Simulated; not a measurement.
P on the Si site (P_Si) in beta Si3N4: one set of geometries, relaxed with PBE, evaluated (PAW, plane waves to 420 eV, 500 eV under r2SCAN) with PBE, r2SCAN.

Details: 84-site cell; 2×2×2 shifted k-points; start: the Si(2) site; charged states image-corrected; finite-size errors of tenths of an eV; flagged in the runs: a host whose relaxation on this sampling wasn't shown to rest, a strain field that reaches the edge of the cell.

| quantity | PBE | r2SCAN |
|---|---|---|
| host gap (eV) | 4.25 | [?] |
| ε(+1/0) above the VBM (eV), not thermodynamic with PBE | 3.70 | [?] |
| ε(0/−1) above the VBM (eV), not thermodynamic with PBE | 3.17 | not settled |
| neutral formation energy against black phosphorus, silicon (eV) | 4.66 | [?] |
| largest moment on one atom at charge 0 (μB) | 0.13 | [?] |

Given the lower rungs, what does r2SCAN give?


- host gap (eV), r2SCAN: 4.90
- ε(+1/0) above the VBM (eV), not thermodynamic with PBE, r2SCAN: 4.04
- neutral formation energy against black phosphorus, silicon (eV), r2SCAN: 4.96
- largest moment on one atom at charge 0 (μB), r2SCAN: 0.14

The program is a quantum-chemistry and plane-wave code.
